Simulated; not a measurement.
Start of a relaxation of Cu-slab on CaF2(111)-slab (a run towards one local minimum of the spacing) (layers strained to one cell):

```xyz
55
Lattice="6.5183 0.0000 0.0000 -3.2592 5.6450 0.0000 0.0000 0.0000 34.2640" Properties=species:S:1:pos:R:3 pbc="T T T"
F      0.0000     0.0000     9.0000
F      0.0000     3.7633     9.0000
F      3.2592     1.8817     9.0000
Ca     1.0864     1.8817     9.7881
Ca     1.0864     5.6450     9.7881
Ca    -2.1728     3.7633     9.7881
F     -1.0864     5.6450    10.5762
F      2.1728     3.7633    10.5762
F     -1.0864     1.8817    10.5762
F      1.0864     1.8817    12.1523
F      1.0864     5.6450    12.1523
F     -2.1728     3.7633    12.1523
Ca    -1.0864     5.6450    12.9404
Ca     2.1728     3.7633    12.9404
Ca    -1.0864     1.8817    12.9404
F      0.0000     0.0000    13.7285
F      0.0000     3.7633    13.7285
F      3.2592     1.8817    13.7285
F     -1.0864     5.6450    15.3046
F      2.1728     3.7633    15.3046
F     -1.0864     1.8817    15.3046
Ca     0.0000     0.0000    16.0927
Ca     0.0000     3.7633    16.0927
Ca     3.2592     1.8817    16.0927
F      1.0864     1.8817    16.8808
F      1.0864     5.6450    16.8808
F     -2.1728     3.7633    16.8808
Cu     0.4656     1.3440    19.0808
Cu     0.0000     3.7633    19.0808
Cu     2.7936     0.5376    19.0808
Cu     2.3280     2.9569    19.0808
Cu     1.8624     5.3762    19.0808
Cu     4.6559     2.1505    19.0808
Cu    -2.3280     4.5698    19.0808
Cu     0.9312     2.6881    21.1419
Cu     0.4656     5.1074    21.1419
Cu     3.2592     1.8817    21.1419
Cu     2.7936     4.3010    21.1419
Cu     5.5871     1.0752    21.1419
Cu    -1.3968     3.4945    21.1419
Cu     1.3968     0.2688    21.1419
Cu     1.8624     1.6129    23.2031
Cu     1.3968     4.0322    23.2031
Cu     4.1903     0.8064    23.2031
Cu     3.7247     3.2257    23.2031
Cu     6.5183     0.0000    23.2031
Cu    -0.4656     2.4193    23.2031
Cu    -0.9312     4.8386    23.2031
Cu     0.4656     1.3440    25.2642
Cu     0.0000     3.7633    25.2642
Cu     2.7936     0.5376    25.2642
Cu     2.3280     2.9569    25.2642
Cu     1.8624     5.3762    25.2642
Cu     4.6559     2.1505    25.2642
Cu    -2.3280     4.5698    25.2642
```

The numbers are results of PBE+D3(BJ) (plane waves to 420 eV, PAW), not measurements. Scalar-relativistic, without spin–orbit coupling. Its k-point mesh 6×6×1, Fermi–Dirac width 0.05 eV. A dipole correction is on.

Held fixed: the whole cell; x and y of atoms 42, 43, 44, 45, 46, 47, 48, 49, 50, 51, 52, 53, 54, 55 are held; free forces relaxed under 0.02 eV/Å.

Task: What does it relax into, and how much energy is released?

Result: The energy falls by 0.593 eV, and the end has space group P3, which the start had and the run cannot lower; the largest move of an atom within the cell is 0.466 Å (F3).

```xyz
55
Lattice="6.5183 0.0000 0.0000 -3.2592 5.6450 0.0000 0.0000 0.0000 34.2640" Properties=species:S:1:pos:R:3 pbc="T T T"
F      0.0000     0.0000     8.5341
F      0.0000     3.7634     8.5337
F      3.2592     1.8817     8.5336
Ca     1.0863     1.8816     9.4045
Ca     1.0865     5.6449     9.4045
Ca    -2.1727     3.7635     9.4045
F     -1.0860     5.6453    10.2451
F      2.1728     3.7629    10.2451
F     -1.0868     1.8819    10.2451
F      1.0858     1.8813    11.8156
F      1.0870     5.6447    11.8156
F     -2.1728     3.7640    11.8156
Ca    -1.0850     5.6456    12.6531
Ca     2.1726     3.7619    12.6531
Ca    -1.0875     1.8826    12.6531
F      0.0000     0.0000    13.4906
F      0.0000     3.7634    13.4884
F      3.2592     1.8817    13.4872
F     -1.0801     5.6479    15.0555
F      2.1721     3.7565    15.0555
F     -1.0920     1.8857    15.0555
Ca     0.0000     0.0000    15.8832
Ca     0.0000     3.7634    15.8926
Ca     3.2592     1.8817    15.8989
F      1.0761     1.8746    16.7124
F      1.0977     5.6397    16.7124
F     -2.1738     3.7758    16.7124
Cu     0.4662     1.3465    19.2717
Cu     0.0000     3.7634    19.3719
Cu     2.7946     0.5377    19.3271
Cu     2.3276     2.9560    19.3271
Cu     1.8599     5.3755    19.2717
Cu     4.6553     2.1513    19.3271
Cu    -2.3261     4.5680    19.2717
Cu     0.9312     2.6805    21.4246
Cu     0.4722     5.1112    21.4246
Cu     3.2592     1.8817    21.4197
Cu     2.7917     4.3038    21.3978
Cu     5.5906     1.0754    21.3978
Cu    -1.4034     3.4984    21.4246
Cu     1.3952     0.2658    21.3978
Cu     1.8624     1.6129    23.5008
Cu     1.3968     4.0322    23.5009
Cu     4.1903     0.8064    23.5008
Cu     3.7248     3.2257    23.5008
Cu     6.5183     0.0000    23.4909
Cu    -0.4656     2.4193    23.5009
Cu    -0.9312     4.8386    23.5009
Cu     0.4656     1.3441    25.6088
Cu     0.0000     3.7634    25.6092
Cu     2.7936     0.5376    25.6111
Cu     2.3280     2.9569    25.6111
Cu     1.8624     5.3762    25.6088
Cu     4.6559     2.1505    25.6111
Cu    -2.3280     4.5698    25.6088
```
